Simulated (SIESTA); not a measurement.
**Converging the cutoff of the real-space grid: Hf (P-3m1, 2 atoms in the cell)**

```xyz
2
Lattice="1.6030 -2.7764 0.0000 1.6030 2.7764 0.0000 0.0000 0.0000 5.0752" Properties=species:S:1:pos:R:3 pbc="T T T"
Hf     1.6030     0.9255     1.3188
Hf     1.6030    -0.9255     3.8064
```

Method of the run: SIESTA with GGA PBE, numerical atomic orbitals TZP, PseudoDojo PBE standard norm-conserving potentials (rewritten from UPF to PSML).

Base settings: XC.functional = GGA; XC.authors = PBE; potentials = PseudoDojo PBE standard; PAO.BasisSize = TZP; PAO.EnergyShift = 0.005 Ry; MeshCutoff = 300 Ry; kgrid.MonkhorstPack = 4 4 3; OccupationFunction = FD; ElectronicTemperature = 100 meV; MaxSCFIterations = 150.

The second cell is the first with its lattice scaled by 0.98.

The mesh stays at the base's, so the ladder's end is converged at best in this setting alone.

Only quantities that move along the ladder and can be compared are tabulated.

The starting cell has typed, rounded lattice constants, without a prior relaxation at this level. Its lattice was rescaled by up to half a per cent. One atom was moved a little off its site on purpose. Values carry the incompleteness of an atom-centred basis. Without a gap this mesh is coarse (it stands for a supercell whose shortest vector is 13 Å).

```tsv
MeshCutoff	free energy less the last step's (meV/atom)	energy of the compressed cell less the first (meV/atom)	pressure (GPa)
105 Ry (110 Ry used)	-19.00	31.01	-0.01
120 Ry (139 Ry used)	-10.24	24.05	-0.11
165 Ry (172 Ry used)	-4.00	29.73	-0.22
180 Ry (207 Ry used)	-3.28	29.68	-0.22
240 Ry (247 Ry used)	-1.15	29.51	-0.25
300 Ry (313 Ry used)	-0.95	29.50	-0.24
360 Ry (367 Ry used)	-0.61	29.48	-0.23
405 Ry (439 Ry used)	-0.28	29.43	-0.24
525 Ry (556 Ry used)	-0.13	29.44	-0.23
720 Ry (826 Ry used)	0.00	29.40	-0.24
```

Coarsest MeshCutoff that holds the pressure within 0.2 GPa of the last step, with all finer ones: 120 Ry (139 Ry used); the step before is off by 0.23 GPa.

Coarsest MeshCutoff that holds the energy of the compressed cell less the first within 0.2 meV/atom of the last step, with all finer ones: 240 Ry (247 Ry used); the step before is off by 0.28 meV/atom.

Coarsest MeshCutoff that holds the free energy within 5 meV/atom of the last step, with all finer ones: 165 Ry (172 Ry used); the step before is off by 10 meV/atom.

The energy difference between the two cells stays within 1 meV/atom of the last step's from 165 Ry on, the total only from 300 Ry on: much of the error is common to both cells and cancels.

Left out of this page: 3 runs of the series outside the window shown, repeating another row's setting, or not comparable.
